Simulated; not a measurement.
A free linear chain of V atoms, stretched and compressed along its axis from its relaxed period of 4.170 Å, which holds two equally spaced atoms, atoms relaxed at each length.

These are PBE (plane waves to 420 eV, PAW) values and carry that method's errors. Mesh 1×1×70. Collinear spin, started with parallel moments, and moments remain. One-dimensional cell, images about 11 Å apart. A hypothetical model. Symmetry and one short period hold its shape; lower forms weren't sought. Pairing along the axis, which can open a gap, is among the distortions not tried. No Hubbard term is applied. Fermi–Dirac width 0.02 eV. Another spin order (moments antiparallel) lies lower. Buckling under compression is shut out by symmetry and the short period. Energies are free energies at a Fermi–Dirac width of 0.02 eV, from the unstrained cell.

| strain (%) | energy (meV a period) | axial force (nN) |
|---|---|---|
| -3.0 | … | … |
| -1.5 | … | … |
| 0.0 | 0 | 0.00 |
| +1.5 | +9 | +0.45 |
| +3.0 | +34 | +0.81 |

Question: Some entries are withheld; supply them.

Answer: 
- -1.5, energy (meV a period): +10
- -1.5, axial force (nN): -0.51
- -3.0, energy (meV a period): +42
- -3.0, axial force (nN): -1.12
